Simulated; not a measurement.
Cell and atoms of amorphous Ti$_{20}$O$_{38}$:

```xyz
58
Lattice="8.8001 0.0000 0.0000 0.0000 8.8001 0.0000 0.0000 0.0000 8.8001" Properties=species:S:1:pos:R:3 pbc="T T T"
Ti     8.3777     3.2319     8.6161
Ti     6.2126     0.9279     2.9103
Ti     1.5673     7.1658     1.1606
Ti     0.7908     5.8772     6.4104
Ti     5.4082     6.6029     2.5937
Ti     2.4148     1.5632     8.2737
Ti     6.3937     6.2088     7.8093
Ti     4.8030     3.4839     7.2432
Ti     6.1616     4.2745     1.4466
Ti     6.1168     8.6966     5.8902
Ti     8.5098     8.1008     3.8367
Ti     3.7801     6.4819     6.0958
Ti     3.3939     4.3459     4.0022
Ti     3.1896     8.2889     3.7723
Ti     8.5960     4.8369     3.2976
Ti     4.2050     1.8043     5.1040
Ti     2.5777     4.1851     1.1464
Ti     5.5732     0.8921     0.1239
Ti     8.5182     0.0442     7.6227
Ti     1.3176     2.9639     5.6844
O      6.0727     1.4908     4.7131
O      6.3881     7.8834     3.8825
O      1.4808     8.6012     4.1385
O      6.6787     5.2711     3.1394
O      3.9301     6.3838     4.1635
O      0.4042     4.0643     7.1115
O      8.1329     4.1243     1.4565
O      4.0699     8.5973     5.5486
O      3.8061     3.1160     0.0507
O      5.4981     1.6659     7.0324
O      2.5382     2.6413     4.2648
O      4.7164     3.7806     5.2769
O      1.1618     8.6537     0.0849
O      4.1269     0.9792     3.2569
O      6.5220     8.2935     7.8565
O      8.0275     8.6630     5.7777
O      1.3970     2.7509     0.5961
O      8.0671     0.7837     2.9215
O      3.7877     0.4678     8.6826
O      1.7506     4.6812     2.7705
O      5.8379     6.1257     0.8002
O      0.9225     1.4454     6.9107
O      8.3066     6.6060     7.6520
O      0.1497     6.9233     2.3153
O      6.5972     4.1129     8.1156
O      5.9465     2.2712     1.5335
O      2.2886     4.8138     5.6018
O      7.7150     1.5134     8.5444
O      3.1221     7.4644     2.0293
O      4.4259     5.3803     7.4738
O      8.7687     3.4676     4.4407
O      2.1280     7.1182     6.6491
O      5.7650     6.7836     6.1263
O      1.9730     5.6132     0.2286
O      5.7460     8.4613     1.5618
O      4.2601     4.5069     2.2578
O      3.0951     2.3892     6.6711
O      8.7881     6.1611     4.7886
```

These are PBE, scalar-relativistic without spin-orbit coupling (plane waves to 420 eV, PAW) values and carry that method's errors. The usual formal charges leave 4 electrons over, so the level spacing at the Fermi energy parts defect or band states and needn't be the band gap. The runs were spin-unpolarised, so Ti$^{3+}$ sites with local moments, which such extra electrons can form, are ruled out from the start.

Preparation: random packing, a CHGNet melt and quench, and a DFT relaxation. O atoms were pushed apart under 1.9 Å during the dynamics, to hinder bonds among them. The hot cell started wider than the set density and was brought back towards it in steps. It is the lowest in DFT energy of 2 quenches. It is a model cell: composition and starting density were chosen by hand, and all elements were melted together. No dispersion term was used. Its density started from a set value of 3.88 and ended at 3.81 g/cm³. The simulated quench (nominally 240 K/ps over its main leg) is rapid and tends to freeze in more defects than a deposited or slowly cooled glass has. Values belong to this one cell and scatter from quench to quench. The volume was free in the relaxation, at fixed shape. Stress components on the final sampling reach 1.8 GPa. On a 2×2×2 Γ-centred mesh force components of up to 0.12 eV/Å stay, since the relaxation ran on one k-point at (1/4, 1/4, 1/4).

Neighbours within Ti-Ti 3.12 Å, Ti-O 2.58 Å, O-O 1.58 Å count as bonded. Two cations that share two anions don't count as bonded, nor two that share one unless they lie closer than Ti-Ti 3.04 Å.

### Question
Give the coordination numbers, mean bond lengths and angles.

### Answer

The mean coordination of Ti by anions is 5.85 (1 with 4, 4 with 5, 12 with 6, 3 with 7), the mean coordination of O is 3.08 (6 with 2, 23 with 3, 9 with 4) and the mean Ti-O bond comes out as 2.006 Å (spread 0.134 Å, 117 counted). The bond angle at Ti is mean 103.7°, spread 28.3° and the bond angle at O is mean 112.9°, spread 20.7°.

### Question
List the pairs of like atoms that count as bonded by the rules above.

### Answer
There are none by these rules.

### Question
What Bader charges do the atoms carry, from a run on one k-point at (1/4, 1/4, 1/4)?

### Answer
Means (range): Ti +2.17 e (+2.04 to +2.23), O -1.14 e (-1.25 to -1.00).
```csv
atom,charge (e)
Ti1,+2.18
Ti2,+2.19
Ti3,+2.19
Ti4,+2.21
Ti5,+2.08
Ti6,+2.21
Ti7,+2.18
Ti8,+2.15
Ti9,+2.05
Ti10,+2.17
Ti11,+2.23
Ti12,+2.17
Ti13,+2.12
Ti14,+2.11
Ti15,+2.22
Ti16,+2.04
Ti17,+2.20
Ti18,+2.19
Ti19,+2.21
Ti20,+2.20
O21,-1.10
O22,-1.20
O23,-1.06
O24,-1.12
O25,-1.23
O26,-1.17
O27,-1.16
O28,-1.22
O29,-1.17
O30,-1.18
O31,-1.10
O32,-1.16
O33,-1.15
O34,-1.13
O35,-1.17
O36,-1.13
O37,-1.15
O38,-1.00
O39,-1.03
O40,-1.17
O41,-1.12
O42,-1.15
O43,-1.19
O44,-1.16
O45,-1.25
O46,-1.19
O47,-1.21
O48,-1.10
O49,-1.12
O50,-1.13
O51,-1.02
O52,-1.06
O53,-1.09
O54,-1.07
O55,-1.09
O56,-1.23
O57,-1.18
O58,-1.14
```
